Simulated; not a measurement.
We look at the formation energy of the neutral V_Si in SiC (4H, P6₃mc). Reaction: 100 SiC (4H) → cell A + Si (diamond).

Cell A: a supercell of 200 sites of SiC (4H, P6₃mc) with one empty Si site amid 4 C; spin state with PBE: parallel moments, net moment 2.0 μB a cell, k-point mesh 2×2×2.
```xyz
199
Lattice="15.4706 0.0000 0.0000 -7.7353 13.3979 0.0000 0.0000 0.0000 10.1293" Properties=species:S:1:pos:R:3 pbc="T T T"
Si     1.5479     0.8966     9.5018
Si    -0.0036     1.7846     4.4356
Si    -0.0082    -0.0001     6.9613
Si    -0.0007    -0.0003     1.9009
C      1.5407     0.8845     7.5942
C     -0.0045     1.7828     2.5305
C     -0.0023    -0.0012     5.0693
C      0.0001     0.0002     0.0060
Si     0.0004     3.5730     9.5059
Si    -1.5504     4.4637     4.4356
Si    13.9190     2.6770     6.9654
Si    13.9218     2.6786     1.9008
C     -0.0078     3.5683     7.5966
C     -1.5524     4.4639     2.5305
C     13.9211     2.6782     5.0711
C     13.9222     2.6788     0.0065
Si    -1.5437     6.2514     9.5018
Si    -3.0938     7.1451     4.4368
Si    12.3723     5.3521     6.9613
Si    12.3758     5.3587     1.9009
C     -1.5578     6.2512     7.5942
C     -3.0939     7.1454     2.5287
C     12.3743     5.3578     5.0693
C     12.3767     5.3592     0.0060
Si    -3.0931     8.9313     9.5022
Si    -4.6412     9.8252     4.4364
Si    -4.6412     8.0391     6.9646
Si    -4.6412     8.0387     1.9014
C     -3.0939     8.9318     7.5935
C     -4.6412     9.8252     2.5288
C     -4.6412     8.0386     5.0705
C     -4.6412     8.0390     0.0062
Si    -4.6412    11.6128     9.5022
Si    -6.1884    12.5053     4.4368
Si     9.2826    10.7182     6.9646
Si     9.2823    10.7184     1.9014
C     -4.6412    11.6118     7.5935
C     -6.1883    12.5050     2.5287
C      9.2822    10.7184     5.0705
C      9.2825    10.7182     0.0062
Si     4.6403     0.8966     9.5018
Si     3.0941     1.7883     4.4392
Si     3.0941     0.0026     6.9651
Si     3.0941     0.0016     1.9017
C      4.6476     0.8845     7.5942
C      3.0941     1.7876     2.5306
C      3.0941     0.0010     5.0713
C      3.0941     0.0017     0.0058
Si     3.0941     3.5690     9.5070
Si     1.5417     4.4629     4.4414
Si     1.5362     2.6925     6.9541
Si     1.5424     2.6780     1.9056
C      3.0941     3.3902     7.6600
C      1.5341     4.4585     2.5225
C      1.5420     2.6772     5.0667
C      1.5420     2.6792     0.0149
Si     1.5438     6.2542     9.5070
Si     0.0017     7.1446     4.4392
Si     0.0058     5.3433     6.9541
Si    -0.0037     5.3559     1.9056
C      1.3889     6.3437     7.6600
C      0.0010     7.1450     2.5306
C     -0.0046     5.3559     5.0667
C     -0.0029     5.3550     0.0149
Si     0.0025     8.9295     9.5018
Si    -1.5465     9.8251     4.4368
Si    -1.5448     8.0375     6.9651
Si    -1.5457     8.0380     1.9017
C     -0.0043     8.9418     7.5942
C     -1.5468     9.8250     2.5287
C     -1.5462     8.0383     5.0713
C     -1.5456     8.0379     0.0058
Si    -1.5471    11.6115     9.5030
Si    -3.0939    12.5053     4.4368
Si    -3.0944    10.7182     6.9646
Si    -3.0940    10.7184     1.9014
C     -1.5484    11.6108     7.5944
C     -3.0941    12.5050     2.5287
C     -3.0940    10.7184     5.0705
C     -3.0943    10.7182     0.0062
Si     7.7355     0.8930     9.5018
Si     6.1919     1.7846     4.4356
Si     6.1964    -0.0001     6.9613
Si     6.1890    -0.0003     1.9009
C      7.7387     0.8923     7.5935
C      6.1927     1.7828     2.5305
C      6.1905    -0.0012     5.0693
C      6.1881     0.0002     0.0060
Si     6.1878     3.5730     9.5059
Si     4.6466     4.4629     4.4414
Si     4.6521     2.6925     6.9541
Si     4.6459     2.6780     1.9056
C      6.1960     3.5683     7.5966
C      4.6541     4.4585     2.5225
C      4.6463     2.6772     5.0667
C      4.6463     2.6792     0.0149
Si     4.6444     6.2542     9.5070
Si     3.0941     7.1518     4.4414
Si     3.0941     5.3592     1.9205
C      4.7993     6.3437     7.6600
C      3.0941     7.1605     2.5225
C      3.0941     5.3592     4.8800
C      3.0941     5.3592     0.0071
Si     3.0941     8.9314     9.5059
Si     1.5473     9.8292     4.4356
Si     1.5637     8.0417     6.9541
Si     1.5481     8.0436     1.9056
C      3.0941     8.9409     7.5966
C      1.5462     9.8308     2.5305
C      1.5476     8.0444     5.0667
C      1.5492     8.0434     0.0149
Si     1.5470    11.6118     9.5018
Si     0.0015    12.5056     4.4341
Si     0.0040    10.7255     6.9613
Si     0.0001    10.7191     1.9009
C      1.5480    11.6149     7.5935
C      0.0006    12.5051     2.5279
C      0.0001    10.7209     5.0693
C      0.0001    10.7181     0.0060
Si    10.8294     0.8932     9.5013
Si     9.2835     1.7858     4.4356
Si     9.2842     0.0011     6.9648
Si     9.2827     0.0002     1.9002
C     10.8294     0.8932     7.5932
C      9.2835     1.7857     2.5283
C      9.2829     0.0003     5.0702
C      9.2826     0.0001     0.0058
Si     9.2826     3.5728     9.5018
Si     7.7386     4.4637     4.4356
Si     7.7399     2.6770     6.9654
Si     7.7371     2.6786     1.9008
C      9.2848     3.5703     7.5935
C      7.7407     4.4639     2.5305
C      7.7378     2.6782     5.0711
C      7.7366     2.6788     0.0065
Si     7.7320     6.2514     9.5018
Si     6.1866     7.1446     4.4392
Si     6.1825     5.3433     6.9541
Si     6.1919     5.3559     1.9056
C      7.7460     6.2512     7.5942
C      6.1872     7.1450     2.5306
C      6.1928     5.3559     5.0667
C      6.1912     5.3550     0.0149
Si     6.1857     8.9295     9.5018
Si     4.6409     9.8292     4.4356
Si     4.6245     8.0417     6.9541
Si     4.6402     8.0436     1.9056
C      6.1925     8.9418     7.5942
C      4.6420     9.8308     2.5305
C      4.6407     8.0444     5.0667
C      4.6390     8.0434     0.0149
Si     4.6413    11.6118     9.5018
Si     3.0941    12.5060     4.4356
Si     3.0941    10.7236     6.9654
Si     3.0941    10.7204     1.9008
C      4.6403    11.6149     7.5935
C      3.0941    12.5061     2.5283
C      3.0941    10.7212     5.0711
C      3.0941    10.7199     0.0065
Si    13.9234     0.8930     9.5018
Si    12.3754     1.7858     4.4356
Si    12.3747     0.0011     6.9648
Si    12.3761     0.0002     1.9002
C     13.9202     0.8923     7.5935
C     12.3753     1.7857     2.5283
C     12.3760     0.0003     5.0702
C     12.3763     0.0001     0.0058
Si    12.3762     3.5728     9.5018
Si    10.8294     4.4643     4.4341
Si    10.8294     2.6775     6.9648
Si    10.8294     2.6792     1.9002
C     12.3740     3.5703     7.5935
C     10.8294     4.4653     2.5279
C     10.8294     2.6790     5.0702
C     10.8294     2.6794     0.0058
Si    10.8294     6.2524     9.5030
Si     9.2820     7.1451     4.4368
Si     9.2866     5.3521     6.9613
Si     9.2830     5.3587     1.9009
C     10.8294     6.2539     7.5944
C      9.2821     7.1454     2.5287
C      9.2845     5.3578     5.0693
C      9.2821     5.3592     0.0060
Si     9.2813     8.9313     9.5022
Si     7.7348     9.8251     4.4368
Si     7.7331     8.0375     6.9651
Si     7.7339     8.0380     1.9017
C      9.2822     8.9318     7.5935
C      7.7351     9.8250     2.5287
C      7.7345     8.0383     5.0713
C      7.7339     8.0379     0.0058
Si     7.7354    11.6115     9.5030
Si     6.1867    12.5056     4.4341
Si     6.1842    10.7255     6.9613
Si     6.1882    10.7191     1.9009
C      7.7366    11.6108     7.5944
C      6.1877    12.5051     2.5279
C      6.1882    10.7209     5.0693
C      6.1881    10.7181     0.0060
```

Reference: Si (diamond, Fd-3m), 2 atoms in the cell, k-point mesh 10×10×10 on the run's own vectors. Conventional cell: a = b = c = 5.470 Å, α = β = γ = 90.00°.

Reference: SiC (4H, P6₃mc), 200 atoms in the cell, the relaxed perfect crystal repeated, atoms not moved again, k-point mesh 2×2×2 on the run's own vectors.

Plane-wave PAW calculations with the program, its default PAW set, cutoff 420 eV, 500 eV for r2SCAN. The structures are at rest with PBE, within the held lattices; other levels are single points on them. Neutral cells; Fermi-Dirac smearing of at most 0.05 eV in the solids, energies taken to zero width. The lattices are those relaxed with PBE, so at other levels the solids can be strained, which adds to the spread. Larger cells are relaxed from a start prepared with the learned potential CHGNet, on a coarser mesh till forces fall under 0.03 eV/Å, which some starts already meet. A dispersion term (D3(BJ), or D4 for r2SCAN) was computed beside these levels and is taken off wherever the name lacks it. The PAW files were made for PBE and serve at the other functionals too. Space groups of crystals are read within 0.01 Å. Nuclei at rest; no vibrational terms. The structures are the rest points that the relaxations reached, not proven lowest. Spin states are those reached from the starting moments, not proven ground states. Values are for these cell sizes. Mesh and cell size may move defect energies by 0.1 eV or more. The value holds for the reservoirs listed; other chemical potentials shift it.

Task: What value does PBE give?

Result: 7.82 eV, for 100 SiC (4H) → cell A + Si (diamond).

Task: What do the other levels give, and how wide is the spread?

Result: 
```tsv
Level	value (eV)	less PBE
r2SCAN	8.09	0.27
```

The levels shown span 0.27 eV, from PBE (7.82) to r2SCAN (8.09).
